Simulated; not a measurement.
Consider BeS in the zinc blende structure (space group F-43m, No. 216; a = 4.868 Å).

Modification: full substitution Be → Ba, then cell and atoms are relaxed.

Levels (PAW, earlier PAW set): r2SCAN (500 eV, no spin-orbit coupling); HSE06 (420 eV, spin-orbit coupling left out); HSE06+SOC (420 eV, spin-orbit coupling included).

One geometry, relaxed with r2SCAN, under each level:

```json
[
 {"level": "r2SCAN", "band gap": "3.07 eV", "lowest conduction level above the VBM at special points": "Γ 3.07 eV; W 3.70 eV; U 3.72 eV"},
 {"level": "HSE06", "band gap": "3.64 eV", "lowest conduction level above the VBM at special points": "Γ 3.64 eV; W 4.37 eV; U 4.40 eV"},
 {"level": "HSE06+SOC", "band gap": "3.59 eV", "lowest conduction level above the VBM at special points": "Γ 3.59 eV; W 4.29 eV; U 4.33 eV"}
]
```

Single points use the geometry relaxed with r2SCAN. HSE06 gaps are upper bounds (no full band path). The spin-orbit shifts are approximate. Whether these cells are dynamically stable was not tested. As relaxed here, BaS is a hypothetical phase, not in the database extracts checked.
